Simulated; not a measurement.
We look at the strain energy of Pt, cell A over cell B. The value is E(A) − E(B), in meV per atom.

A: Pt (fcc, Fm-3m), 32 atoms in the cell, strained: lattice held at the given values, k-point mesh 5×5×5 on the run's own vectors.
```xyz
32
Lattice="7.9250 0.0000 0.0000 0.0000 7.9250 0.0000 0.0000 0.0000 7.9250" Properties=species:S:1:pos:R:3 pbc="T T T"
Pt     0.0000     0.0000     0.0000
Pt     0.0000     1.9812     1.9812
Pt     1.9812     0.0000     1.9812
Pt     1.9812     1.9812     0.0000
Pt     0.0000     0.0000     3.9625
Pt     0.0000     1.9812     5.9437
Pt     1.9812     0.0000     5.9437
Pt     1.9812     1.9812     3.9625
Pt     0.0000     3.9625     0.0000
Pt     0.0000     5.9437     1.9812
Pt     1.9812     3.9625     1.9812
Pt     1.9812     5.9437     0.0000
Pt     0.0000     3.9625     3.9625
Pt     0.0000     5.9437     5.9437
Pt     1.9812     3.9625     5.9437
Pt     1.9812     5.9437     3.9625
Pt     3.9625     0.0000     0.0000
Pt     3.9625     1.9812     1.9812
Pt     5.9437     0.0000     1.9812
Pt     5.9437     1.9812     0.0000
Pt     3.9625     0.0000     3.9625
Pt     3.9625     1.9812     5.9437
Pt     5.9437     0.0000     5.9437
Pt     5.9437     1.9812     3.9625
Pt     3.9625     3.9625     0.0000
Pt     3.9625     5.9437     1.9812
Pt     5.9437     3.9625     1.9812
Pt     5.9437     5.9437     0.0000
Pt     3.9625     3.9625     3.9625
Pt     3.9625     5.9437     5.9437
Pt     5.9437     3.9625     5.9437
Pt     5.9437     5.9437     3.9625
```

B: Pt (fcc, Fm-3m), 1 atom in the cell, k-point mesh 26×26×26 on the run's own vectors.
```
Pt
1.0
    0.00000     1.98606     1.98606
    1.98606     0.00000     1.98606
    1.98606     1.98606     0.00000
Pt
1
Cartesian
  0.00000   0.00000   0.00000
```

All numbers come from an electronic-structure code, plane waves with PAW, the program's default PAW set, cutoff 420 eV, 500 eV for r2SCAN. The structures are at rest with PBE, within the held lattices; other levels are single points on them. Neutral cells; Fermi-Dirac smearing of at most 0.10 eV in the solids, energies taken to zero width. The lattices are those relaxed with PBE or held as stated, so at other levels the solids can be strained, which adds to the spread. Larger cells are relaxed from a start prepared with the learned potential CHGNet, on a coarser mesh till forces fall under 0.03 eV/Å, which some starts already meet. A dispersion term (D3(BJ), or D4 for r2SCAN) was computed beside these levels and is taken off wherever the name lacks it. Nuclei at rest; no vibrational terms. No structure search was made; lower ones may exist. The runs are scalar-relativistic, without spin-orbit coupling.

Task: What is the computed value (PBE)?

Result: 0 meV/atom for A less B, too close to call.

Task: How does the value move with the functional?

Result: 
```json
[
 {"Functional": "r2SCAN", "value (meV/atom)": "-5", "less PBE": "-5"}
]
```

The levels span 5 meV/atom, from r2SCAN (-5) to PBE (0).
